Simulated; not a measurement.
We look at the energy of one form of HfC over another. The value is E(A) − E(B), in meV per atom.

A: HfC (P6₃mc), 4 atoms in the cell; this is a structure built by hand that this text hasn't matched to a measured one, k-point mesh 12×12×6 on the run's own vectors.
```xyz
4
Lattice="3.8516 0.0000 0.0000 -1.9258 3.3356 0.0000 0.0000 0.0000 4.6426" Properties=species:S:1:pos:R:3 pbc="T T T"
Hf     0.0000     2.2237    -0.2714
Hf     1.9258     1.1119     2.0499
C      0.0000     2.2237     2.0124
C      1.9258     1.1119     4.3338
```

B: HfC (rock salt, Fm-3m), 2 atoms in the cell, strained: lattice held at the given values, stretched well past equilibrium, which raises B's energy, so A lies higher above relaxed rock salt than the values here say; k-point mesh 11×11×11 on the run's own vectors.
```yaml
crystal:
  lattice:
    - [3.40801, 0.00000, 0.00000]
    - [1.70400, 2.95142, 0.00000]
    - [1.70400, 0.98381, 2.78263]
  atoms:
    - { symbol: Hf, position: [0.00000, 0.00000, 0.00000] }
    - { symbol: C, position: [0.50000, 0.50000, 0.50000] }
```

All numbers come from an electronic-structure code, plane waves with PAW, the program's default PAW set, cutoff 420 eV, 500 eV for r2SCAN. The structures are at rest with PBE, within the held lattices; other levels are single points on them. Neutral cells; Fermi-Dirac smearing of at most 0.05 eV in the solids, energies taken to zero width. The lattices are those relaxed with PBE or held as stated, so at other levels the solids can be strained, which adds to the spread. A dispersion term (D3(BJ), or D4 for r2SCAN) was computed beside these levels and is taken off wherever the name lacks it. Nuclei at rest; no vibrational terms. Spin-orbit coupling is left out. No phonons were computed, so the higher form may be unstable once its symmetry is let go.

Q: Give the value at the level r2SCAN.

A: 141 meV/atom for A less B, so HfC (rock salt, Fm-3m) (B) lies lower.

Q: List the value at the remaining levels and say how far they part.

A: 
```tsv
Method	value (meV/atom)	less r2SCAN
PBE	168	27
```

The levels span 27 meV/atom, from r2SCAN (141) to PBE (168).
